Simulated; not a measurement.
## How the smallest direct gap on the k points sampled of cubic perovskite TlCdF₃ moves with the method

No measured value is used here.

| level (code) | value (eV) |
|---|---|
| LDA+SOC | 3.92 |
| BLYP | 4.36 |
| PBEsol+SOC | 3.97 |
| r²SCAN+SOC | 4.52 |
| B3LYP (VWN-RPA form) | 5.95 |
| HSE06+SOC | 5.35 |
| PBE0 | 6.23 |
| r²SCAN0 | 6.53 |
| Hartree–Fock | 11.92 |

Computed values are for a static lattice. Levels without +SOC have no spin–orbit coupling; where heavier elements are present it shifts gaps, mostly down, and can invert bands.  Values are at the measured cell. Cutoffs and k meshes differ between the levels. The program's density-functional and Hartree–Fock values are scalar-relativistic unless marked +SOC, with PAW data made under PBE.

The program is a code for electronic structure.
